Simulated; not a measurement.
The program is run on HgTe (F-43m, 2 atoms in the cell), and the run fails. The aim is a self-consistent single point with DFT, PBE, plane waves, default PAW files.

Cell that was meant: a = 4.7384 Å, b = 4.7384 Å, c = 4.7384 Å, α = 60.00°, β = 60.00°, γ = 60.00°.

Part of the input:

Input:
```yaml
  atoms:
    - { symbol: Hg, position: [0.00000000, 0.00000000, 0.00000000] }
    - { symbol: Te, position: [0.25000000, 0.25000000, 0.25000000] }
basis:
  ecutwfc: 50
kpoints:
  mp_grid: { grid: [11, 11, 11] }
hamiltonian:
```

Output, abridged:

```
SCF iter   1: F=—  HF=-19953.115042 eV  |F-HF|=—  |Δ(HF+E_count)|=         —  Δρ=1.27e0  dr2=1.35e3  ethr=1.77e-3  ⟨swp⟩=1.0  Hψ=3377  notcnv=0
all-band conjugate gradients solve this SCF's bands
preconditioner: auto → LDOS
SCF iter   2: F=—  HF=-19025.316979 eV  |F-HF|=—  |Δ(HF+E_count)|=    9.28e2  S|Δr|=    0.00e0  Δρ=1.05e-1  dr2=1.50e1  ethr=1.77e-3  ⟨swp⟩=4.9  Hψ=6282  notcnv=0
   [... lines left out ...]
SCF iter   7: F=—  HF=-19015.117850 eV  |F-HF|=—  |Δ(HF+E_count)|=   6.06e-2  S|Δr|=    0.00e0  Δρ=7.52e-5  dr2=5.18e-6  ethr=1.89e-8  ⟨swp⟩=3.1  Hψ=2631  notcnv=0  defer=3
SCF iter   8: F=—  HF=-19015.117849 eV  |F-HF|=—  |Δ(HF+E_count)|=   9.06e-7  S|Δr|=    0.00e0  Δρ=2.88e-5  dr2=7.64e-7  ethr=1.44e-8  ⟨swp⟩=1.0  Hψ=1228  notcnv=0  defer=3
SCF iter   9: F=-19015.117849 eV  HF=-19015.117849 eV  |F-HF|=2.53e-9  |Δ(HF+E_count)|=   1.20e-7  S|Δr|=    0.00e0  Δρ=2.21e-6  dr2=4.98e-9  ethr=2.78e-10  ⟨swp⟩=5.9  Hψ=6262  notcnv=0
Error: refused after 9 iterations: one_centre_occupation = 2.76e0 (threshold 2.00e0); read on the Te atom at site 1 (counted from 0), in its partial waves of l = 0. The loop had accepted its state. The figure is how many electrons the atom's PAW partial-wave expansion lays in one spin orbital inside its sphere. Of a state that the partial waves describe, at an atom whose sphere does not reach far into another's, it is at most what a level can hold: about one, and more with the corrected tetrahedra; the threshold leaves room over one. Most likely the run has filled a ghost state, a level that the dataset's projectors bind and the atom lacks (a dataset that is sound under one [...]
```

Question: Find the mistake and give the fix.

Answer: The fault is this: a cutoff meant in Ry typed as a bare number, read as eV. A bare number is read in the key's own unit, and eV, Ry (13.6 eV) and Ha (27.2 eV) lie far apart, so the setting ends up far from the one that was meant. To fix it, convert the value to the unit that the key expects. The run ended without a result after 9 iterations.

An input that runs soundly differs in these lines (not the only fix; some lines may just follow from the change or write a value another way):
```diff
-basis:
-  ecutwfc: 50
```

With that input, the run converged in 17 iterations: free energy E − TS (on the zero of these files) -20793.7 eV (good to about 0.1 eV only, since the smeared occupations slightly miss the electron count); top of the valence band (on the code's own zero) 7.09 eV; gap on the k-point mesh 0.00 eV; pressure -0.35 GPa (DFT, PBE, plane waves, default PAW files).

On the sound input: the starting cell comes from a database of computed structures (which also holds hypothetical and non-ambient phases and stackings), without a prior relaxation at this level. Its lattice was rescaled by a random factor within 2.5 % of one. Spin-orbit coupling is off. The program's pressure includes its estimate of the finite-basis (Pulay) stress.
